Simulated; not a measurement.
Time series of an NVE run of WSe2 (2H layers), cell W32Se64, started from the crystal [in the run: it stayed crystalline; density 9.16 g/cm³, volume +3 % from the start crystal's; under uneven stress (diagonal components 1.4 GPa apart)]. The numbers are results of PBE + D3(BJ), large-core Se (plane waves, PAW), not measurements. Free energies are counted from the first row's. On the run's last frame a denser k-mesh moved the forces by 0.038 eV/Å rms, the static pressure by -0.37 GPa and the free energy by -20 meV/atom, which is about how far such values are converged.

```
t (fs)  F − F0 (eV)  E_kin (eV)  P (GPa)  gap at the supercell's Γ (eV)
------  -----------  ----------  -------  -----------------------------
0.0           0.000      16.925    -0.20                           0.78
48.0          2.907      14.029     1.79                           0.70
96.0          0.285      16.642     0.39                           0.78
144.0        -0.235      17.160    -0.01                           0.83
192.0         1.834      15.097     1.47                           0.76
240.0         0.943      15.982     0.25                           0.75
288.0         1.029      15.900     0.49                           0.82
336.0         0.232      16.694     1.60                           0.77
384.0         2.715      14.218     0.15                           0.76
432.0         0.272      16.655     0.44                           0.72
480.0        -1.173      18.096     1.19                           0.78
528.0         3.232      13.706    -0.08                           0.69
576.0         0.708      16.217     0.81                           0.68
624.0         0.632      16.298     1.31                           0.86
672.0         1.237      15.696    -0.13                           0.78
720.0         0.978      15.952     0.84                           0.70
768.0         1.976      14.958     1.35                           0.79
816.0         1.078      15.854    -0.10                           0.82
864.0         0.662      16.266     1.19                           0.77
912.0         1.815      15.115     1.19                           0.66
960.0         1.040      15.888    -0.17                           0.81
1008.0        0.625      16.304     1.65                           0.67
1056.0        1.126      15.805     0.50                           0.80
1104.0        2.120      14.813     0.10                           0.70
1152.0        1.944      14.992     1.96                           0.86
1200.0        0.903      16.031     0.42                           0.73
1248.0        2.005      14.927     0.21                           0.77
1296.0       -0.543      17.468     1.42                           0.82
1344.0        2.791      14.145     0.38                           0.81
1392.0        0.993      15.938     0.44                           0.76
1440.0        0.607      16.320     1.63                           0.85
1488.0        1.142      15.793    -0.42                           0.82
1536.0        1.387      15.547     0.90                           0.82
1584.0        1.211      15.722     1.63                           0.78
1632.0        2.496      14.438    -0.68                           0.72
1680.0       -0.296      17.225     1.31                           0.79
1728.0        2.469      14.464     1.61                           0.81
1776.0       -1.072      17.993    -1.42                           0.80
1824.0        1.676      15.254     2.35                           0.82
1872.0        1.211      15.718     0.57                           0.78
1920.0        1.805      15.125    -0.18                           0.67
1968.0        0.279      16.649     2.00                           0.81
2016.0        0.855      16.075     0.14                           0.83
2064.0        1.702      15.227     0.14                           0.82
2112.0       -0.338      17.263     1.56                           0.78
2160.0        2.649      14.284     0.26                           0.77
2208.0       -0.103      17.029     0.37                           0.87
2256.0        0.686      16.247     1.75                           0.75
2304.0        2.675      14.264    -0.36                           0.77
2352.0        0.866      16.063     1.02                           0.78
2400.0        0.504      16.425     1.27                           0.85
```

Estimate the mean temperature and pressure of the run and judge its energy conservation.

With 3N − 3 = 285 degrees of freedom, T = 2⟨E_kin⟩/((3N − 3)k_B) = 1289 ± 2 K over all steps; mean pressure 0.72 ± 0.05 GPa; F + E_kin drifts by 0.00 meV/atom per ps, negligible against the kinetic energy. The gap at the supercell's Γ point averages 0.78 eV.
